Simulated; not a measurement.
Data:

End structure of a constructed model of the (0001) surface of hcp Co, ferromagnetic, a pseudomorphic layer of Pt in the host's stacking (bottom of the slab: a bare face, its two planes held):

```xyz
7
Lattice="2.4929 0.0000 0.0000 -1.2465 2.1589 0.0000 0.0000 0.0000 28.5000" Properties=species:S:1:pos:R:3 pbc="T T T"
Co     1.2465     0.7196     8.0435
Co     0.0000     1.4393    10.0598
Co     1.2465     0.7196    12.0988
Co     0.0000     1.4393    14.1004
Co     1.2465     0.7196    16.1385
Co     0.0000     1.4393    18.1206
Pt     1.2465     0.7196    20.3934
```

Slab: 7 atoms, 12.4 Å thick at the start with caps and adatoms (thin: gaps and levels are the slab's own); k 17x17x1, smearing 0.1 eV, dipole-corrected; 2 atoms held, the rest relaxed; held to the start's symmetry, so lower structures may exist; spin-polarised, ending with about 10.2 μB a cell; orders that need a larger cell were not tried, no spin-orbit, no U. In PBE it is, or lies within 0.01 eV a 1x1 cell of, the lowest of the 2 structures of its composition computed so far; subsurface sites and larger cells were not tried.

What is the computed work function of the top face (PBE)?

5.26 eV
